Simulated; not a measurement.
rock salt PbSe, (110) cell, strained to KCl (held in plane at the lattice of KCl): strain +2.62 and +2.62 % in plane, -1.81 % along the normal after relaxing.

```xyz
4
Lattice="4.5113 0.0000 0.0000 0.0000 6.3800 0.0000 0.0000 0.0000 4.3166" Properties=species:S:1:pos:R:3 pbc="T T T"
Pb     0.0000     0.0000     0.0000
Se     0.0000     3.1900     0.0000
Pb     2.2557     3.1900     2.1583
Se     2.2557     0.0000     2.1583
```

Methods: PBE (plane waves to 420 eV, PAW); r2SCAN (plane waves to 500 eV, PAW); PBE with spin-orbit coupling (plane waves to 420 eV, PAW); HSE06 (plane waves to 420 eV, PAW); HSE06 with spin-orbit coupling (plane waves to 420 eV, PAW). Geometries and values that name no level are of the first. Values not marked SOC have no spin–orbit coupling. Its k-point mesh 7×5×7, Fermi–Dirac width 0.01 eV. HSE06 ran on meshes of its own (5×3×5, 4×3×4); its edges and gaps are taken over the mesh and over extra points off it, mostly where PBE has its edges.

All levels ran on one geometry.

| level | mesh | gap (eV) | valence edge over the mean potential (eV) | conduction edge (eV) |
|---|---|---|---|---|
| PBE | 7×5×7 | 0.33 | 2.52 | 2.85 |
| r2SCAN | 7×5×7 | 0.60 | 2.36 | 2.96 |
| HSE06 | 5×3×5 | 0.74 | 2.23 | 2.97 |
| PBE+SOC | 7×5×7 | closed, bands overlapping by 0.2 | – | – |
| HSE06+SOC | 4×3×4 | 0.18 | 2.24 | 2.43 |
